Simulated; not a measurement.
Start from ZnSiP$_{2}$ in the chalcopyrite structure (space group I-42d, No. 122; a = 5.353 Å, c = 10.445 Å). Axes: x, y, z lie along a, b, c of the conventional cell.

Level of theory: PBEsol (plane waves to 420 eV, PAW, no spin-orbit coupling).

Strains are applied to the cell and any free atomic positions relax.

One change was made to it. Results:

The band gap decreases by 0.06 eV to 1.10 eV; the valence-band top at Γ (three highest levels, from the VBM) goes from 0.00, -0.12, -0.12 eV to 0.00, -0.19, -0.24 eV.

Question: Which change produced these results?
(A) tensor shear ε_xz = +2.00 %
(B) tensor shear ε_xz = +1.20 %
(C) tensor shear ε_xz = +0.40 %

Answer: B, tensor shear ε_xz = +1.20 %. For comparison, the band gap in the other runs: tensor shear ε_xz = +0.40 % gives 1.15 eV; tensor shear ε_xz = +2.00 % gives 1.01 eV.

No phonon test of stability was made.

The program is a quantum-chemistry and plane-wave code.
